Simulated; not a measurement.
For Hf₃Si (model structure, started from the D03 type, Fm-3m, No. 225, 4 atoms in the cell), PBEsol (plane waves, PAW) gives:

- lattice constant a: 6.679 Å
- formation enthalpy: -0.077 eV/atom

Question: What does PBE-D3(BJ) (plane waves, PAW) give for the same quantities?

Answer: 
- lattice constant a: 6.692 Å (rises by 0.2 %)
- formation enthalpy: -0.063 eV/atom (moves by +0.014 eV/atom)

Changes are worked out from the printed values.

Unless a cell is named, each level is at its own relaxed cell (PBEsol 18.62, PBE-D3(BJ) 18.73 Å³/atom).

Levels without +SOC leave out spin–orbit coupling, which shifts energies and cells of such heavy elements.

The program's density-functional and Hartree–Fock values are scalar-relativistic unless marked +SOC, with PAW data made under PBE.

A model structure was made by putting elements into a prototype or built by hand; it is no filed structure, need not be a known phase, and can be a saddle point held by its symmetry.

The program is a quantum-chemistry and plane-wave code.
